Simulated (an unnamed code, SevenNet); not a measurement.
# Ladder of methods for the equilibrium lattice constant a of 1T (CdI2-type) PtTe2

Reference value: 4.026 Å (measured, temperature not stated, not corrected to a static lattice; as tabulated in Pelayo et al. (2023), arXiv:2312.15371).

Q: What do SevenNet-0, LDA, PBE, PBEsol+SOC, revPBE, RPBE, PBEsol-D3(BJ), rVV10, HSE06, HSE06-D3(BJ), LC-ωPBE, PBE0-D3(BJ) give, and how far is each from the reference?

A: 
```csv
level (code),value (Å),difference (%)
SevenNet-0,4.078,+1.29
LDA (unnamed code),4.019,-0.17
PBE (unnamed code),4.089,+1.56
PBEsol+SOC (unnamed code),4.041,+0.37
revPBE (unnamed code),4.098,+1.79
RPBE (unnamed code),4.057,+0.77
PBEsol-D3(BJ) (unnamed code),4.009,-0.42
rVV10 (unnamed code),4.124,+2.43
HSE06 (unnamed code),4.038,+0.30
HSE06-D3(BJ) (unnamed code),4.001,-0.62
LC-ωPBE (unnamed code),3.910,-2.88
PBE0-D3(BJ) (unnamed code),4.007,-0.47
```

The reference's temperature isn't stated, so close values are not ranked against it. Off by more than 1.25 %, or 1.75 % on the side where a correction would as a rule narrow the miss (bounds picked here): LC-ωPBE (-2.88 %), rVV10 (+2.43 %), revPBE (+1.79 %), PBE (+1.56 %), SevenNet-0 (+1.29 %).

The reference isn't brought to a static lattice, while the calculations are for one, so the differences are not the levels' errors alone.  Density-functional levels without +SOC have no spin–orbit coupling. LDA: LDA has no dispersion term either, though it tends to give short spacings of layers, chains or molecules. RPBE, LC-ωPBE: the layers have drifted apart (c = 8.70 and 6.79 Å, against 4.96 to 5.63 Å at the other levels) and a gap has opened, so these values of a are for weakly coupled layers rather than the bulk metal, and RPBE's small difference is no sign of a good description. PBE, revPBE: the relaxed cell lies over 5 % above the published volume, where the minimum can be shallow. PBE, PBEsol+SOC, revPBE, RPBE, HSE06, LC-ωPBE: the cell comes from a level without a dispersion term, which matters for the spacing of layers, chains or molecules. Cutoffs and k meshes differ between the levels. The unnamed code's density-functional and Hartree–Fock values are scalar-relativistic unless marked +SOC, with PAW data made under PBE.

Machine-learned potentials (SevenNet-0) are trained on DFT data: a solid inside that data is no test of them.

Differences are worked out from the printed values.

The unnamed code is a quantum-chemistry and plane-wave program.
